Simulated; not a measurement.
Base system: GaN in the zinc blende structure (space group F-43m, No. 216; a = 4.549 Å). Axes: x, y, z lie along the cube axes.

Level of theory: plane-wave PAW DFT at the PBE level (unnamed code 420 eV), spin-orbit coupling left out, earlier PAW set.

Free-standing slabs (2 atom(s) a layer) normal to [110] with 15 Å of vacuum; in-plane cell held at bulk.

One change was made to it. Results:

| quantity | base | after |
|---|---|---|
| band gap | 1.54 eV | 1.42 eV |
| gap character | – | indirect, k = (0, 0.143, 0) in the run's primitive reciprocal basis → Γ |

### Question
Which of these changes matches the shifts?
A) 7 layers
B) 2 layers
C) 1 layer
D) 4 layers

### Answer
A, 7 layers. For comparison, the band gap in the other runs: 1 layer gives 1.55 eV; 2 layers gives 2.18 eV; 4 layers gives 1.52 eV.

Whether these cells are dynamically stable was not tested. This is not the structure that GaN has at room temperature and ambient pressure. k-point labels follow each cell's own Brillouin zone.
